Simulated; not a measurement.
diamond-type Si, (111) cell, on its own PBE lattice.

```yaml
crystal:
  lattice:
    - [3.86787, 0.00000, 0.00000]
    - [-1.93394, 3.34968, 0.00000]
    - [0.00000, 0.00000, 9.47432]
  atoms:
    - { symbol: Si, position: [0.00000, 0.00000, 0.00000] }
    - { symbol: Si, position: [0.00000, 0.00000, 0.25000] }
    - { symbol: Si, position: [0.33333, 0.66667, 0.33333] }
    - { symbol: Si, position: [0.33333, 0.66667, 0.58333] }
    - { symbol: Si, position: [0.66667, 0.33333, 0.66667] }
    - { symbol: Si, position: [0.66667, 0.33333, 0.91667] }
```

Levels used, each named beside its values: PBE (plane waves to 420 eV, PAW); r2SCAN (plane waves to 500 eV, PAW); PBE with spin-orbit coupling (plane waves to 420 eV, PAW); HSE06 (plane waves to 420 eV, PAW); HSE06 with spin-orbit coupling (plane waves to 420 eV, PAW). Geometries and values that name no level are of the first. Values not marked SOC have no spin–orbit coupling; PBE gaps are too small against experiment. Its k-point mesh 9×9×4, Fermi–Dirac width 0.01 eV. HSE06 ran on meshes of its own (6×6×2); its edges and gaps are taken over the mesh and over extra points off it, mostly where PBE has its edges.

All levels ran on one geometry.

```
level       mesh    gap (eV)  valence edge over the mean potential (eV)  conduction edge (eV)
---------  -----  ----------  -----------------------------------------  --------------------
PBE        9×9×4        0.61                                       4.67                  5.28
r2SCAN     9×9×4        0.79                                       4.59                  5.39
HSE06      6×6×2  (withheld)                                 (withheld)            (withheld)
PBE+SOC    9×9×4        0.59                                       4.69                  5.28
HSE06+SOC  6×6×2  (withheld)                                 (withheld)            (withheld)
```

Task: What belongs in the gaps?

Result: 
- HSE06, gap (eV): 1.17
- HSE06, valence edge over the mean potential (eV): 4.33
- HSE06, conduction edge (eV): 5.49
- HSE06+SOC, gap (eV): 1.15
- HSE06+SOC, valence edge over the mean potential (eV): 4.34
- HSE06+SOC, conduction edge (eV): 5.49
